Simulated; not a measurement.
Given:

```yaml
crystal:
  lattice:
    - [3.78254, 0.00000, 0.00000]
    - [0.00000, 3.78254, 0.00000]
    - [1.89127, -1.89127, 4.80751]
  atoms:
    - { symbol: Ti, position: [0.00000, 0.00000, 0.00000] }
    - { symbol: Ti, position: [0.25000, 0.25000, 0.50000] }
    - { symbol: O, position: [0.04285, 0.45715, 0.91430] }
    - { symbol: O, position: [0.79285, 0.20715, 0.41430] }
    - { symbol: O, position: [0.20715, 0.79285, 0.58570] }
    - { symbol: O, position: [0.45715, 0.04285, 0.08570] }
```

Space group of this cell: I4_1/amd, anatase. The cell is taken as given; by r2SCAN its mean pressure is -1.2 GPa.

The current runs along the normal of the first two printed vectors, the (001) plane. All runs by the program, plane waves and PAW, without spin-orbit coupling; the base is r2SCAN.

```json
[
 {"run": "base", "mean pressure (GPa)": "-1.2", "gap (eV)": "2.56"},
 {"run": "all lengths scaled by 0.98", "mean pressure (GPa)": "14.1", "gap (eV)": "2.70"},
 {"run": "all lengths scaled by 1.02", "mean pressure (GPa)": "-12.9", "gap (eV)": "2.39"},
 {"run": "lengths across the current scaled by 0.98, ions clamped", "mean pressure (GPa)": "8.6", "gap (eV)": "2.66"},
 {"run": "lengths across the current scaled by 1.02, ions clamped", "mean pressure (GPa)": "-9.1", "gap (eV)": "?"},
 {"run": "lengths along the current scaled by 0.97, ions clamped", "mean pressure (GPa)": "6.6", "gap (eV)": "?"},
 {"run": "lengths along the current scaled by 1.03, ions clamped", "mean pressure (GPa)": "-7.3", "gap (eV)": "?"}
]
```

**Question.** Complete the blanks.

**Answer.** 
- lengths across the current scaled by 1.02, ions clamped, gap (eV): 2.44
- lengths along the current scaled by 0.97, ions clamped, gap (eV): 2.62
- lengths along the current scaled by 1.03, ions clamped, gap (eV): 2.50
